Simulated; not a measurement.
NH2 on the 1x1 (100) surface of monoclinic ZrO2 (cut with top plane 2 O), one in a 1x1 cell, started at the site 'over Zr at depth 1.1 Å'

Host crystal: monoclinic ZrO2, with a band gap (PBE, scalar-relativistic without spin-orbit coupling).

These are r2SCAN, at the PBE geometry and the start's symmetry (plane waves to 500 eV, PAW) values and carry that method's errors.

Slab: 27 atoms, 9.4 Å thick at the start under the adsorbate (thin: gaps and levels are the slab's own); k 4x4x1, smearing 0.01 eV, dipole-corrected; single point; no symmetry held, on the structure that PBE left; spin-polarised, ending with about 1.0 μB a cell; orders that need a larger cell were not tried, no spin-orbit, no U, no dispersion correction. The program's check for a lower electronic state was not made. It is one chosen start, not shown to be the lowest state of the adsorbate.

```
Item                                                                                                                                              Value
--------------------------------------------------------------------------------------  ---------------------------------------------------------------
adsorption energy against NH3(g) − ½ H2(g) at the same level                                                                                    1.09 eV
gap of the slab on its k-mesh                                                                                                                   1.04 eV
highest filled level below the top vacuum level                                                                                                 5.77 eV
change of the step from the bottom to the top vacuum level, against the clean slab                                                             -1.80 eV
height of the binding atom over the mean of the host atoms within 0.3 Å of the top one                                                          72.1 pm
magnetic moment of the cell                                                                                                                     1.00 μB
nearest host atoms of the binding atom                                                                           Zr at 2.31 Å, O at 2.86 Å, O at 2.93 Å
note                                                                                    in the relaxation the adsorbate left its starting site by 1.5 Å
```

A negative adsorption energy means that the adsorbate is more stable on the surface than in its reference.
